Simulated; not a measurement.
The reference is TlBr in the CsCl type structure (space group Pm-3m, No. 221; a = 3.840 Å).

Structures relaxed with LDA, no SOC.

Base:

Simulated powder pattern, Cu Kα, λ = 1.54184 Å (kinematic, ideal powder, no thermal factors, no anomalous dispersion; the 10 strongest lines at most, above 2 %, up to 2θ = 90°):

```csv
2θ (°),I/Imax (%),hkl
23.17,21,(100)
32.99,100,(110)
40.70,7.0,(111)
47.35,18,(200)
53.36,9.9,(210)
58.92,39,(211)
69.21,12,(220)
74.08,4.9,(300)
78.83,17,(310)
88.14,4.5,(222)
```

Now apply this change: every lattice vector is shortened by 0.50 %; the atoms relax in the strained cell.

### Question
Where do the lines fall after the change?

### Answer

Simulated powder pattern, Cu Kα, λ = 1.54184 Å (kinematic, ideal powder, no thermal factors, no anomalous dispersion; the 10 strongest lines at most, above 2 %, up to 2θ = 90°):

```
2θ (°)  I/Imax (%)    hkl
------  ----------  -----
23.28           21  (100)
33.16          100  (110)
40.92          6.9  (111)
47.61           18  (200)
53.64          9.9  (210)
59.25           38  (211)
69.61           12  (220)
74.51          4.9  (221)
79.30           17  (310)
88.70          4.5  (222)
```

The indices refer to the base's conventional cell; one index is shown for lines that coincide.

Whether these cells are dynamically stable was not tested.
